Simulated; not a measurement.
# LaCoO3, response to strain

The reference is LaCoO$_{3}$ in the cubic perovskite structure (space group Pm-3m, No. 221; ferromagnetic).

```
CELL_PARAMETERS angstrom
      3.77833     0.00000     0.00000
      0.00000     3.77833     0.00000
      0.00000     0.00000     3.77833
ATOMIC_POSITIONS crystal
  La 0.50000 0.50000 0.50000
  Co 0.00000 0.00000 0.00000
  O  0.50000 0.00000 0.00000
  O  0.00000 0.50000 0.00000
  O  0.00000 0.00000 0.50000
```

Cartesian axes are those of the cell as printed.

Strains are applied to the cell and any free atomic positions relax.

The values are results of PBEsol/PAW, spin-orbit coupling left out, not measurements.

Candidates:
(a) tensor shear ε_xz = +2.47 %
(b) isotropic strain −3.68 %
(c) isotropic strain −5.86 %
(d) uniaxial strain ε_xx = −1.93 %

Notes on the quantities. energy relative to the base: free energy F.

Question: Order them by energy relative to the base, highest first.

Answer: (c) isotropic strain −5.86 % (+0.256 eV/atom), (b) isotropic strain −3.68 % (+95 meV/atom), (a) tensor shear ε_xz = +2.47 % (+7.9 meV/atom), (d) uniaxial strain ε_xx = −1.93 % (+3.8 meV/atom)

Without a gap, meshes like the base's 12×12×12 leave anisotropic stresses uncertain by several tenths of a GPa, and small strain energies with them. Whether these cells are dynamically stable was not tested. Seeded moments were not kept for isotropic strain −5.86 %. No Hubbard U is applied and the magnetic state is the run's own (LaCoO3 ferromagnetic; LaCoO3 non-magnetic); small cells can't hold the antiferromagnetic order that many such compounds have, so gaps and moments can be off. Many cubic perovskites are stable only at high temperature; tilts and polar distortions were not tested.
